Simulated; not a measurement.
Output of an unnamed-code run (abridged):

```
WARN dft: RAYON_NUM_THREADS=1 ignored (pool sized by the plan → 1); use --threads N
Pseudopotentials: kind: paw
Pseudopotential: Sr, paw, valence charge 10
Pseudopotential: O, paw, valence charge 6
Pseudopotential: Ti, paw, valence charge 12
Crystal: 10 atoms, lattice volume = 118.387 Å³
Basis set: ecut = 500 eV, 2975 PW (Γ), exchange–correlation on 180×180×180 points (64 copies of the dense FFT grid, shifted against one another)
Bands: 50, of which v1, the nominal top of the filled ones, is band 40 counted from 1 (39 counted from 0)
Symmetry: 1 space group operations
Space group: P1 (ITA 1), of the structure as read, at distance tolerance 4.9e-5 Å
k-points: 19 of 36 (time reversal used)
PAW frozen core: Sr, regenerated for the run's functional
PAW frozen core: O, regenerated for the run's functional
PAW frozen core: Ti, regenerated for the run's functional
Initial density: superposition of atomic densities (neutral atoms: chi_scale 0, normalization atom), corrected by the library's trained network
Initial wavefunctions: pseudopotential atomic-orbital guess
Eigensolver: davidson
Functional: x = r2scan, c = r2scan; τ floored in thin density (d = 2e-4 eV/Å³)
SCF iter   1: F=—  HF=-15548.295212 eV  |F-HF|=—  |Δ(HF+E_count)|=         —  Δρ=2.02e-2  dr2=5.89e-1  dr2_τ=5.36e-1  ethr=1.77e-3  ⟨swp⟩=8.4  Hψ=4479  notcnv=0
all-band conjugate gradients solve this SCF's bands
preconditioner: auto → Resta (q_TF=auto, 2.556 Å⁻¹)
SCF iter   2: F=—  HF=-15548.519927 eV  |F-HF|=—  |Δ(HF+E_count)|=   2.25e-1  S|Δr|=    0.00e0  Δρ=9.13e-3  dr2=4.70e-2  dr2_τ=2.77e-2  ethr=7.36e-4  ⟨swp⟩=2.1  Hψ=1976  notcnv=0  defer=41
SCF iter   3: F=—  HF=-15548.515566 eV  |F-HF|=—  |Δ(HF+E_count)|=   4.36e-3  S|Δr|=    0.00e0  Δρ=3.52e-3  dr2=8.15e-3  dr2_τ=7.97e-4  ethr=5.87e-5  ⟨swp⟩=2.0  Hψ=1434  notcnv=0  defer=41
SCF iter   4: F=—  HF=-15548.515417 eV  |F-HF|=—  |Δ(HF+E_count)|=   1.49e-4  S|Δr|=    0.00e0  Δρ=1.42e-3  dr2=2.24e-3  dr2_τ=2.68e-4  ethr=1.02e-5  ⟨swp⟩=3.0  Hψ=1793  notcnv=0  defer=41
SCF iter   5: F=—  HF=-15548.515128 eV  |F-HF|=—  |Δ(HF+E_count)|=   2.89e-4  S|Δr|=    0.00e0  Δρ=4.50e-4  dr2=1.99e-4  dr2_τ=2.40e-5  ethr=2.80e-6  ⟨swp⟩=2.1  Hψ=1238  notcnv=0  defer=41
SCF iter   6: F=—  HF=-15548.515115 eV  |F-HF|=—  |Δ(HF+E_count)|=   1.26e-5  S|Δr|=    0.00e0  Δρ=1.29e-4  dr2=1.42e-5  dr2_τ=2.03e-6  ethr=2.49e-7  ⟨swp⟩=2.0  Hψ=1248  notcnv=0  defer=41
SCF iter   7: F=—  HF=-15548.515296 eV  |F-HF|=—  |Δ(HF+E_count)|=   1.81e-4  S|Δr|=    0.00e0  Δρ=4.41e-5  dr2=1.79e-6  dr2_τ=2.53e-7  ethr=1.78e-8  ⟨swp⟩=2.0  Hψ=1467  notcnv=0  defer=41
SCF iter   8: F=—  HF=-15548.515296 eV  |F-HF|=—  |Δ(HF+E_count)|=   8.41e-8  S|Δr|=    0.00e0  Δρ=1.34e-5  dr2=1.85e-7  dr2_τ=3.26e-8  ethr=2.23e-9  ⟨swp⟩=2.0  Hψ=1502  notcnv=0  defer=41
SCF iter   9: F=-15548.515296 eV  HF=-15548.515296 eV  |F-HF|=9.31e-9  |Δ(HF+E_count)|=   4.29e-8  S|Δr|=    0.00e0  Δρ=4.70e-6  dr2=2.65e-8  dr2_τ=1.89e-9  ethr=1.25e-10  ⟨swp⟩=13.5  Hψ=4401  notcnv=0
SCF 1 converged in 9 iterations: F = -15548.515296 eV  dr2 = 2.65e-8
SCF converged after 9 iterations
Stability not checked (fill_not_monotonic)
Free energy (F): -15548.515296 eV
Harris-Foulkes:  -15548.515296 eV  (|F-HF|=9.31e-9)
Internal energy: -15548.515296 eV  (E = F + TS)
E sigma→0 (E₀):  -15548.515296 eV
Fermi energy:    11.168402 eV
Step filling:    the computed levels leave a gap of 2.1497 eV = 10.7 smearing widths
--- Per-component energies (eV) ---
  E_band       = -475.631715
  E_kinetic    = 2108.953219
  E_local      = -4799.496264  (includes V_loc(G=0)·N_el)
  E_nonlocal   = 689.967644
  E_hartree    = 1686.751567
  E_xc         = -964.265229
  E_vxc        = -1270.193598  (∫ρ·V_xc dr)
  E_paw        = -8499.690254  (= ΣΔE_a)
  E_vpaw       = -656.640305  (= ΣTr[D̂ρ^β])
  E_aug_tail   = 0.006424  (compensation charges beyond the density's cutoff)
  E_vtau       = 78.267135  (kinetic-family band-sum trace: ∫τ·v_τ [+ j·A + Jᵃ·Aᵃ] dr)
  E_ewald      = -5769.751769
  E_core_change = -0.990633  (= ΣΔE_core)
  E_smearing   = 0.000000  (= −TS)
  E_closure    = 0.000000  (closes the sum)
  Σ components = -15548.515296   (vs F -15548.515296, Δ=0.00e0)
--- Forces (eV/Å), atoms counted from 1 ---
  atom   1  Sr     0.12969197     0.16142983    -0.91517652
  atom   2  Sr    -0.31336299    -0.09924405     1.64827661
  atom   3  O     -0.62126717     0.78770536     1.15939762
  atom   4  O     -0.41189648     0.35958785     0.16256381
  atom   5  Ti    -0.27279482    -1.98234992     0.94734200
  atom   6  Ti    -0.20440958     1.42306099    -1.87609751
  atom   7  O      1.82182480    -1.18852357    -0.59215397
  atom   8  O      2.69967406     1.80273243    -0.09550333
  atom   9  O     -0.94412640    -0.06331905    -0.18180402
  atom  10  O     -1.88334322    -1.20108828    -0.25687810
  max |Σ_I F_I| component: 3.34e-5 eV/Å
--- Stress (GPa, compression-positive) ---
        4.995861       0.322243      -0.564708
        0.322243       4.963624       0.937817
       -0.564709       0.937816       4.942945
  P = ⅓ Tr σ = 4.9675 GPa (49.675 kbar)
  The stress holds the Pulay correction. Without it, at fixed plane waves, as pw.x and ABINIT print it: P = 4.8859 GPa
--- Band table (eV; the first three rows and the last of 19) ---
  k-point 0: bands = ["-49.1135", "-48.5462", "-24.3788", "-24.3343", "-24.2821", "-23.9821", "-23.9220", "-23.8881", "-23.8138", "-23.7818", "-8.7999", "-8.0224", "-7.9107", "-7.4260", "-7.2602", "-7.1126", "-5.6444", "-5.6249", "-5.5731", [...]
  k-point 1: bands = ["-49.1135", "-48.5461", "-24.3787", "-24.3400", "-24.2858", "-24.0110", "-23.9130", "-23.8563", "-23.8124", "-23.7837", "-8.8312", "-8.0791", "-7.9692", "-7.6278", "-7.4366", "-7.2250", "-5.4740", "-5.3909", "-5.3153", [...]
  k-point 2: bands = ["-49.1135", "-48.5461", "-24.3785", "-24.3506", "-24.2960", "-24.0108", "-23.9179", "-23.8300", "-23.8075", "-23.7861", "-8.9421", "-8.2916", "-8.0292", "-7.6746", "-7.4456", "-7.2698", "-5.3082", "-5.2841", "-5.2151", [...]
  k-point 18: bands = ["-49.1135", "-48.5461", "-24.3865", "-24.3365", "-24.2825", "-24.0089", "-23.9303", "-23.8732", "-23.7894", "-23.7719", "-8.7197", "-8.4662", "-7.9293", "-7.7200", "-7.5003", "-7.1941", "-5.4183", "-5.2720", "-5.2257", [...]
```

The structure:

```
CELL_PARAMETERS angstrom
     -2.75550     2.75550     3.89800
      2.75550    -2.75550     3.89800
      2.75550     2.75550    -3.89800
ATOMIC_POSITIONS crystal
  Sr 0.76022 0.26193 0.48991
  Sr 0.21903 0.72673 0.50423
  O  0.23268 0.25864 0.99607
  O  0.72424 0.75975 0.99591
  Ti 0.01060 0.00180 0.00904
  Ti 0.50020 0.51168 0.99044
  O  0.76401 0.24239 0.98280
  O  0.24197 0.22552 0.47389
  O  0.26955 0.76392 0.03265
  O  0.77750 0.74764 0.52506
```

Q: Reconstruct the input of this run.

A: Other spellings and defaults could give the same log, and not every line can be read from it. The input that was run (DFT, r2SCAN, plane waves, default PAW files made with PBE):

Unnamed-code input:
```yaml
# SrTiO3
crystal:
  lattice:
    - [-2.755500, 2.755500, 3.898000]
    - [2.755500, -2.755500, 3.898000]
    - [2.755500, 2.755500, -3.898000]
  atoms:
    - { symbol: Sr, position: [0.760219, 0.261934, 0.489910] }
    - { symbol: Sr, position: [0.219026, 0.726730, 0.504228] }
    - { symbol: O, position: [0.232682, 0.258637, -0.003931] }
    - { symbol: O, position: [0.724244, 0.759755, -0.004087] }
    - { symbol: Ti, position: [0.010602, 0.001796, 0.009042] }
    - { symbol: Ti, position: [0.500199, 0.511685, -0.009556] }
    - { symbol: O, position: [0.764009, 0.242390, 0.982800] }
    - { symbol: O, position: [0.241965, 0.225521, 0.473890] }
    - { symbol: O, position: [0.269555, 0.763917, 0.032645] }
    - { symbol: O, position: [0.777499, 0.747635, 0.525059] }
basis:
  ecutwfc: 500.0
kpoints:
  mp_grid: { grid: [3, 3, 4] }
hamiltonian:
  xc: r2scan
  pseudopotentials: { kind: paw }
scf:
  occupations: { method: cold, width: 0.2 }
output:
  forces: true
  eigenvalues: true
  stress: true
```

The starting cell comes from a database of published, mostly measured structures (it also holds non-ambient and calculated ones), without a prior relaxation at this level. Its atoms were displaced at random from the sites of space group no. 140. With a pressure of about 5 GPa the cell is away from its equilibrium volume at this level. Forces in this geometry exceed 1 eV/Å. The unnamed code's pressure includes its estimate of the finite-basis (Pulay) stress.

The unnamed code is a first-principles code.
